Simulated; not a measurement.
Surface energy of the (20-23) surface of hcp Tl in its 1x1 cell, outermost plane spacing 0.20 Å in the ideal cut, worked from total energies, which count from the potentials' own zero.

Computed with PBE (plane waves to 420 eV, PAW).

Slab: 18 atoms, 9.8 Å thick at the start (thin: gaps and levels are the slab's own); k 11x3x1, smearing 0.1 eV, dipole-corrected; all atoms relaxed; held to the part of the start's symmetry that mesh and held atoms allow; no spin, no spin-orbit, no U.

| quantity | value |
|---|---|
| slab, Tl18 | -205992.8788 eV |
| bulk cell, Tl2, on the slab's in-plane mesh | -22888.3049 eV |
| area of one face | 52.470 Å² |

Question: What surface energy follows, as the mean over the slab's two faces?

Answer: the slab holds N = 9 bulk cells, so E(slab) − N·E(bulk) = 1.865 eV. Divided by 2A = 104.94 Å² this is 17.8 meV/Å², and with 1 eV/Å² = 16.02 J/m², γ = 0.28 J/m².
